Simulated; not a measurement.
# Cohesive energy of TaN (Fm-3m, No. 225; start mp-251; another space group than a measured phase of this formula) at several levels of theory

No measured value is used here.

Problem. Put these levels in order of the cohesive energy that they give for TaN (Fm-3m, No. 225; start mp-251; another space group than a measured phase of this formula), smallest first: LDA, PBE, PBE-D3(BJ), r²SCAN.

Solution. r²SCAN (7.33 eV/atom), PBE (7.54 eV/atom), PBE-D3(BJ) (8.01 eV/atom), LDA (8.96 eV/atom)

Unless a cell is named, each level is at its own relaxed cell (LDA 10.28, PBE 10.77, PBE-D3(BJ) 10.54, r²SCAN 10.62 Å³/atom).

Density-functional levels without +SOC have no spin–orbit coupling, which shifts binding energies of heavy elements. PBE-D3(BJ), r²SCAN, PBE, LDA: the relaxation could not lower the start's symmetry, so the cell can be a saddle point above a distorted one. Each level is taken at its own relaxed cell. Cutoffs differ between the levels. The program's density-functional and Hartree–Fock values are scalar-relativistic unless marked +SOC, with PAW data made under PBE.

A start named mp-… is a Materials Project structure, which can be a computed phase never made.
